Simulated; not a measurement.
Consider a 24-atom cell of (Zr,Ti)SiO4 started in the zircon structure, site fractions Zr 0.250, Ti 0.750, short-range order -0.33 in the first shell of the mixed sites (0 is random, a negative value favours unlike neighbours), space group P-4m2 at the end, an ordered arrangement that its symmetry holds. Its relaxed geometry:

```xyz
24
Lattice="0.0000 0.0000 -5.9507 0.0000 6.4375 0.0000 6.4375 0.0000 0.0000" Properties=species:S:1:pos:R:3 pbc="T T T"
Ti     0.0000     0.0000     0.0113
Ti     3.2188     3.2188    -2.9866
Zr     0.0000     3.2188    -4.4630
Ti     3.2188     0.0000    -1.4877
Si     3.2188     0.0000    -4.4630
Si     0.0000     3.2188    -1.4877
Si     0.0000     0.0000    -2.9460
Si     3.2188     3.2188    -0.0293
O      3.2188     1.9924    -1.1116
O      0.0000     5.2611    -4.0679
O      4.4376     0.0000    -5.5634
O      1.2419     3.2188    -2.5541
O      6.4375     1.1764    -4.0679
O      3.2188     4.4451    -1.1116
O      1.9999     0.0000    -5.5634
O      5.1956     3.2188    -2.5541
O      3.2188     1.2189    -3.3626
O      0.0000     4.4607    -0.4212
O      1.2264     0.0000    -1.8637
O      4.3952     3.2188    -4.8581
O      3.2188     5.2187    -3.3626
O      0.0000     1.9769    -0.4212
O      2.0423     3.2188    -4.8581
O      5.2112     0.0000    -1.8637
```

Methods: PBE (plane waves to 420 eV, PAW); HSE06 (plane waves to 420 eV, PAW). Geometries and values that name no level are of the first. Spin–orbit coupling is left out; the runs are not spin-polarised; PBE gaps are too small against experiment. Its k-point mesh 4×4×4, Fermi–Dirac width 0.01 eV. HSE06 ran on meshes of its own (3×3×3); its edges and gaps are taken over the mesh and over extra points off it, mostly where PBE has its edges.

Work out the volume per atom and the interatomic distances from the relaxed cell above, and predict the gap.


- volume per atom = 10.28 Å³
- O–Ti bonds = 2.129 Å on average, from 2.024 to 2.240 (24)
- O–Si bonds = 1.635 Å on average, from 1.626 to 1.642 (16)
- O–Zr bonds = 2.179 Å on average, from 2.080 to 2.277 (8)
- Si–Ti distances (neighbouring cations, not bonds) = 2.975 Å on average, from 2.957 to 2.993 (6)
- PBE gap over the mesh and a search of the zone = 2.56 eV
- HSE06 gap (3×3×3 mesh) = 4.15 eV
